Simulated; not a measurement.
The reference is NaCl in the rock salt structure (space group Fm-3m, No. 225; a = 5.608 Å).

Levels (PAW): r2SCAN (500 eV, scalar-relativistic without spin-orbit coupling); HSE06 (420 eV, spin-orbit coupling left out).

Its gap is 5.97 eV with r2SCAN and 6.55 eV with HSE06.

The change: full substitution Na → Rb; the structure is relaxed again.

With r2SCAN the gap becomes 5.55 eV.

Question: If the HSE06 correction stayed the same, what would the HSE06 gap be, and what does the HSE06 run give?

Answer: A rigid correction of +0.58 eV gives 6.13 eV. The HSE06 run gives 6.24 eV, so the correction itself changes by +0.11 eV.

Single points use the geometry relaxed with r2SCAN. Whether these cells are dynamically stable was not tested.
